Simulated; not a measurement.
## What one layer a cell, next layer not shifted, start P-3m1 does to As

Start from As in the A7 type structure (space group R-3m, No. 166; a = 3.784 Å, c = 10.107 Å (hexagonal axes); layered).

Now apply this change: the layers are restacked (one layer a cell, next layer not shifted, start P-3m1; a/√3 is a third of the long diagonal of a hexagonal layer's cell, and shifts in brackets are in units of the in-plane vectors) and relaxed.

Calculations: unnamed code, PBE-D3(BJ), PAW, cutoff 420 eV, without spin-orbit coupling, earlier PAW set. k-mesh 15×15×11 (Γ-centred); smearing 0.05 eV (Fermi–Dirac), for the changed cell.

```json
[
 {"quantity": "density", "base": "5.96 g/cm³", "changed": "5.35 g/cm³", "shift": "-0.61 g/cm³"},
 {"quantity": "shortest interatomic distance", "base": "2.535 Å", "changed": "2.497 Å", "shift": "-0.0387 Å"},
 {"quantity": "energy relative to the base (σ→0) (to 0.01 eV only: unlike meshes or grids)", "base": "0.00 eV/atom", "changed": "+0.07 eV/atom", "shift": "+0.07 eV/atom"},
 {"quantity": "band gap", "base": "zero", "changed": "zero", "shift": "–"},
 {"quantity": "gap between layers", "base": "–", "changed": "2.78 Å", "shift": "–"},
 {"quantity": "layer repeat distance", "base": "–", "changed": "4.17 Å", "shift": "–"}
]
```

Final structure:

```
As
1.0
    3.58723     0.00000     0.00000
   -1.79361     3.10663     0.00000
    0.00000     0.00000     4.17461
As
2
Direct
  0.66667   0.33333   0.33300
  0.33333   0.66667   0.66700
```

Cost of the whole job for the changed cell (relaxation, final SCF and bands): about 70 core-seconds (a rough figure).

Whether these cells are dynamically stable was not tested.
